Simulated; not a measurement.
Take Sn (space group I4_1/amd, No. 141; relaxed with 0.1 eV smearing) as the base.

```
CELL_PARAMETERS angstrom
     -2.97474     2.97474     1.60684
      2.97474    -2.97474     1.60684
      2.97474     2.97474    -1.60684
ATOMIC_POSITIONS crystal
  Sn 0.75000 0.25000 0.50000
  Sn 0.00000 0.00000 0.00000
```

Cartesian axes are those of the cell as printed.

Computed with PBE (PAW; 420 eV plane waves; without spin-orbit coupling).

Base values:

| Property | Result |
|---|---|
| Shortest interatomic distance | 3.081 Å |

Perturbation: the cell is compressed by 0.83 % along y with no lateral relaxation, atoms relaxed at fixed cell.

### Question
Estimate the effect on the shortest interatomic distance.

### Answer
The shortest interatomic distance decreases by 0.014 Å (3.081 Å → 3.067 Å).

### Question
What happens to the energy relative to the base?

### Answer
The energy increases by 0.4 meV/atom.

The cells carry an imposed strain or load. No phonon test of stability was made.
